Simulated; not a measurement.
Worked example: self-consistent single point of NaCl (Fm-3m, 2 atoms in the cell) in the unnamed code

Level of theory: PBE0, PAW files made with PBE (plane waves; the unnamed code).

Input:

Unnamed-code input:
```yaml
crystal:
  lattice:
    - [0.000000, 2.750757, 2.750757]
    - [2.750757, 0.000000, 2.750757]
    - [2.750757, 2.750757, 0.000000]
  atoms:
    - { symbol: Na, position: [0.000000, 0.000000, 0.000000] }
    - { symbol: Cl, position: [0.500000, 0.500000, 0.500000] }
basis:
  ecutwfc: 420.0 eV
kpoints:
  mp_grid:
    grid: [6, 6, 6]
hamiltonian:
  xc: pbe0
  pseudopotentials:
    paw: { folder: ./paw }
    kind: paw
scf:
  occupations:
    method: fermi_dirac
    width: 0.01 eV
output:
  forces: true
  eigenvalues: true
  stress: true
```

The program printed (abridged):

```
WARN output.stress: scf.convergence.dr2_threshold = 1e-7 eV (the SCF's general default) is looser than the 2e-10 eV advised for a printed stress (1e-10 eV for …
WARN output.stress: scf.exx.energy_threshold = 1e-6 eV is looser than the 2e-8 eV advised for a stress under a hybrid functional (1e-8 eV for each atom of the …
WARN dft: RAYON_NUM_THREADS=1 ignored (pool sized by the plan → 1); use --threads N
Pseudopotentials: kind: paw
Pseudopotential: Na, paw, valence charge 9
Pseudopotential: Cl, paw, valence charge 7
Crystal: 2 atoms, lattice volume = 41.628 Å³
Basis set: ecut = 420 eV, 869 PW (Γ), exchange–correlation on 54×54×54 points (8 copies of the dense FFT grid, shifted against one another)
Bands: 12, of which v1, the nominal top of the filled ones, is band 8 counted from 1 (7 counted from 0)
Symmetry: 48 space group operations
Space group: Fm-3m (ITA 225), of the structure as read, at distance tolerance 3.5e-5 Å
k-points: 16 of 216
PAW frozen core: Na, regenerated for the run's functional, and the local potential with it
PAW frozen core: Cl, regenerated for the run's functional, and the local potential with it
Initial density: superposition of atomic densities (chi_scale 0.1, normalization cell, long waves kept (reshape's long-wave potential 0.00 eV rms))
Initial wavefunctions: pseudopotential atomic-orbital guess
Eigensolver: davidson
Functional: x = pbe(κ = 0.804, μ = 0.2195149727645171), c = pbe(β = 0.06672455060314922), warm-up for x = 0.75 pbe(κ = 0.804, μ = 0.2195149727645171) + 0.25 exact, c = pbe(β = 0.06672455060314922)
   [... inner SCF lines left out ...]
SCF 1 stopped early in 4 iterations: F = -2569.513874 eV  dr2 = 7.04e-4
Functional: x = 0.75 pbe(κ = 0.804, μ = 0.2195149727645171) + 0.25 exact, c = pbe(β = 0.06672455060314922)
Exchange kernel: α = 0.2500, full range, Wigner–Seitz truncation, v(0) = 14990.1423 eV·Å³, q-mesh 6×6×6, nearest image of the exchange supercell L = 23.34 Å, …
SCF 2 stopped early in 5 iterations: F = -2570.835866 eV  dr2 = 4.90e-7
hybrid outer 1: dexx = +2.441e-3 eV, tail = 1.72e-5 eV
Exchange kernel: α = 0.2500, full range, Wigner–Seitz truncation, v(0) = 14990.1423 eV·Å³, q-mesh 6×6×6, nearest image of the exchange supercell L = 23.34 Å, …
SCF 3 converged in 4 iterations: F = -2570.835832 eV  dr2 = 2.18e-10
hybrid outer 2: dexx = +1.473e-7 eV, tail = 4.20e-9 eV, Δε = 2.19e-3 eV (about 5.85e-5 eV left of the loop's levels)
hybrid SCF converged: 2 outer / 9 inner (+4 warm-up), last move |dexx| = 1.47e-7 eV, tail = 4.20e-9 eV
Stability not checked (fock_operator)
Free energy (F): -2570.835832 eV
Frozen-core exchange: fock
Harris-Foulkes:  -2570.835832 eV  (|F-HF|=8.78e-11)
Internal energy: -2570.835832 eV  (E = F + TS)
E sigma→0 (E₀):  -2570.835832 eV
Fermi energy:    4.010284 eV
--- Per-component energies (eV) ---
  E_band       = -270.775685
  E_kinetic    = 268.526074
  E_local      = -1644.068665  (includes V_loc(G=0)·N_el)
  E_nonlocal   = 309.874381
  E_hartree    = 554.435523
  E_xc         = -112.410369
  E_vxc        = -128.029010  (∫ρ·V_xc dr)
  E_exx        = -65.175750  (= α·E_x^exact, valence–valence)
  E_paw        = -922.160941  (= ΣΔE_a)
  E_vpaw       = -55.598332  (= ΣTr[D̂ρ^β])
  E_aug_tail   = 0.000163  (compensation charges beyond the density's cutoff)
  E_ewald      = -959.718831
  E_core_change = -0.137417  (= ΣΔE_core)
  E_smearing   = -0.000000  (= −TS)
  E_closure    = -0.000000  (closes the sum)
  Σ components = -2570.835832   (vs F -2570.835832, Δ=0.00e0)
--- Forces (eV/Å), atoms counted from 1 ---
  atom   1  Na    -0.00000000     0.00000000     0.00000000
  atom   2  Cl     0.00000000    -0.00000000     0.00000000
  max |Σ_I F_I| component: 1.01e-29 eV/Å
--- Stress (GPa, compression-positive) ---
        2.392667       0.000000       0.000000
        0.000000       2.392667      -0.000000
       -0.000000       0.000000       2.392667
  P = ⅓ Tr σ = 2.3927 GPa (23.927 kbar)
  The stress holds the Pulay correction. Without it, at fixed plane waves, as pw.x and ABINIT print it: P = 2.3822 GPa
--- Band table (eV; the first three rows and the last of 16) ---
  k-point 0: bands = ["-52.2940", "-22.4643", "-22.4643", "-22.4643", "-13.8359", "0.2411", "0.2411", "0.2411", "7.7685", "13.6367", "13.6367", "13.6367"]
  k-point 1: bands = ["-52.2938", "-22.4745", "-22.4649", "-22.4649", "-13.7288", "-0.4665", "0.1522", "0.1522", "8.6487", "12.8444", "13.9732", "13.9732"]
  k-point 2: bands = ["-52.2932", "-22.4946", "-22.4660", "-22.4660", "-13.5037", "-1.6001", "-0.0168", "-0.0168", "9.6597", "12.9805", "13.8671", "13.8671"]
  k-point 15: bands = ["-52.2925", "-22.4870", "-22.4790", "-22.4772", "-13.3060", "-1.5206", "-0.8811", "-0.6342", "11.1708", "11.3057", "13.3610", "15.0864"]
```

The run converged, with 13 iterations in all over 3 SCF loops.

The starting cell comes from a database of computed structures (which also holds hypothetical and non-ambient phases and stackings), without a prior relaxation at this level. Its lattice was rescaled by a random factor within 2.5 % of one. The unnamed code's pressure includes its estimate of the finite-basis (Pulay) stress.
